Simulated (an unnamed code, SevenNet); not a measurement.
For ZnGa₂Se₄ (I-4, No. 82; start mp-15776), the machine-learned potential SevenNet-0 (trained on PBE and PBE+U data) gives:

```
Property                          Result
------------------------------  --------
equilibrium lattice constant a   5.644 Å
lattice parameter c             11.047 Å
```

Question: What does PBEsol (unnamed code, plane waves, PAW) give for the same quantities?

Answer: 
- lattice constant a: 5.507 Å (drops by 2.4 %)
- lattice parameter c: 10.857 Å (falls by 1.7 %)

Changes are worked out from the printed values.

Unless a cell is named, each level is at its own relaxed cell (SevenNet-0 25.13, PBEsol 23.52 Å³/atom).

Caveats: the relaxation could not lower the start's symmetry, so the cell can be a saddle point above a distorted one (SevenNet-0, PBEsol). The unnamed code's density-functional and Hartree–Fock values are scalar-relativistic unless marked +SOC, with PAW data made under PBE.

A start named mp-… is a Materials Project structure, which can be a computed phase never made.
